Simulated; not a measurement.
**Response to strain in AlP**

Take AlP in the zinc blende structure (space group F-43m, No. 216; a = 5.4786 Å) as the base. Axes: x, y, z lie along the cube axes.

Strains are applied to the cell and any free atomic positions relax; under biaxial strain the out-of-plane vector relaxes too.

Level of theory: plane-wave PAW DFT at the r2SCAN level (unnamed code 500 eV), scalar-relativistic without spin-orbit coupling.

| biaxial strain, plane normal [001], relaxed out of plane (%) | band gap (eV) |
|---|---|
| 0 | 1.93 |
| 0.44 | 1.87 |
| 2.49 | ? |
| 3.1 | 1.59 |

**Question.** Fit E_g = E₀ + Dε (ε in %) to the rows shown and predict the withheld row.

**Answer.** Least squares on the printed values gives E₀ = 1.92 eV, D = -108 meV per % of strain (largest residual 0.01 eV); this predicts 1.66 eV, and the run gives 1.65 eV, in agreement.

Stability against distortions was not tested.
